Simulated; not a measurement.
Consider this model of amorphous gallium oxide (Ga$_{24}$O$_{35}$).

```
Ga24O35
1.0
    9.37639     0.18894     0.23198
    0.18894     8.87775    -0.19357
    0.23198    -0.19357     9.65746
Ga O
24 35
Direct
  0.21300   0.95921   0.54449
  0.90749   0.81245   0.65085
  0.54243   0.97178   0.01942
  0.03846   0.76336   0.36455
  0.87549   0.49345   0.47902
  0.66385   0.64622   0.03795
  0.42212   0.39616   0.56972
  0.74718   0.13655   0.19444
  0.15935   0.89371   0.86923
  0.08059   0.21507   0.03346
  0.61989   0.67722   0.57650
  0.39188   0.14639   0.74990
  0.42167   0.64176   0.86468
  0.67093   0.05711   0.52326
  0.23635   0.98997   0.20824
  0.50630   0.85144   0.30107
  0.84801   0.09658   0.82741
  0.82990   0.49314   0.80463
  0.08780   0.28235   0.67376
  0.56383   0.46414   0.29691
  0.19359   0.41240   0.27023
  0.60050   0.29543   0.96644
  0.00229   0.16326   0.35062
  0.08104   0.59332   0.03888
  0.56997   0.78354   0.91727
  0.37704   0.43844   0.38133
  0.04912   0.94797   0.28705
  0.79155   0.99966   0.66018
  0.01448   0.21422   0.84590
  0.01728   0.38370   0.37987
  0.52953   0.50212   0.96586
  0.19879   0.19667   0.25594
  0.39554   0.88230   0.13121
  0.96105   0.44641   0.65346
  0.66746   0.48652   0.46665
  0.16480   0.40071   0.06202
  0.09566   0.79489   0.55374
  0.51619   0.19251   0.59564
  0.73585   0.31388   0.81763
  0.45756   0.15124   0.92697
  0.78797   0.14584   0.39133
  0.86775   0.58425   0.98375
  0.08541   0.12978   0.53700
  0.76568   0.66702   0.70573
  0.22023   0.69223   0.90984
  0.63710   0.96662   0.19825
  0.28045   0.32328   0.70034
  0.71981   0.08894   0.98230
  0.28709   0.97162   0.72447
  0.97036   0.89627   0.82310
  0.32651   0.92852   0.38578
  0.87017   0.70223   0.45249
  0.45935   0.58675   0.66846
  0.92969   0.20006   0.16192
  0.17541   0.02622   0.01808
  0.58924   0.85976   0.48657
  0.62287   0.31177   0.16601
  0.59184   0.65467   0.22582
  0.12707   0.62696   0.23170
```

All values below come from PBE, scalar-relativistic without spin-orbit coupling (plane waves to 420 eV, PAW). Neutral PBE cell, which sets geometry, pressure and energy: sampling: a 2×2×2 Γ-centred mesh; Fermi-Dirac width 0.02 eV; no spin polarisation. The usual formal charges leave 2 electrons over, so the level spacing at the Fermi energy parts defect or band states and needn't be the band gap.

It comes from a melt-quench run on a machine-learned potential (CHGNet), relaxed afterwards by DFT. O atoms were pushed apart during the dynamics, to hinder bonds among them. The hot cell started wider than the set density and was brought back towards it in steps. It is the lowest in DFT energy of 2 quenches. It is a model cell: composition and starting density were chosen by hand, and all elements were melted together. No dispersion term was used. The quench was far faster than any real one, so the model tends to hold more defects than a real film. A cell of this size samples the disorder only roughly. The volume was held where the preparation left it and the shape relaxed.

**Question.** Give the pressure, the energy against reference phases and the spacing of the highest filled and lowest empty levels.

**Answer.** 
| Property | Value |
|---|---|
| Pressure on a 2×2×2 Γ-centred mesh | -1.63 GPa |
| Largest force and stress component on that mesh (the relaxation ran on the zone centre alone) | 0.34 eV/Å and 1.9 GPa |
| Energy relative to beta Ga2O3 + alpha gallium (lowest mix at this level among the phases computed, not always the ambient ones) | 0.122 eV/atom |
| Level spacing at the Fermi energy on a 2×2×2 Γ-centred mesh (PBE) | within the smearing (under twice its width) |

**Question.** At PBE and the zone centre, how localised are the states just below and above the Fermi level (participation number: the atoms over which a state spreads)?

**Answer.** The highest filled state is spread over 40.4 atoms' worth, largest on Ga24, with weights by element (charge in smoothed Voronoi cells) Ga 0.50, O 0.50. The lowest empty state is spread over 16.6 atoms' worth, largest on Ga24, with weights by element (charge in smoothed Voronoi cells) O 0.52, Ga 0.48.

The spare electrons fill defect levels or the bottom of the conduction band, and on the 2×2×2 mesh the levels at the Fermi energy are partly filled. At the zone centre alone the highest filled and lowest empty levels lie 1.95 eV apart, a spacing that doesn't hold over the other k-points and so isn't a band gap.

Bonds are counted up to Ga-Ga 2.68 Å, Ga-O 2.30 Å, O-O 1.58 Å. Two cations that share two anions don't count as bonded, nor two that share one unless they lie closer than Ga-Ga 2.61 Å.
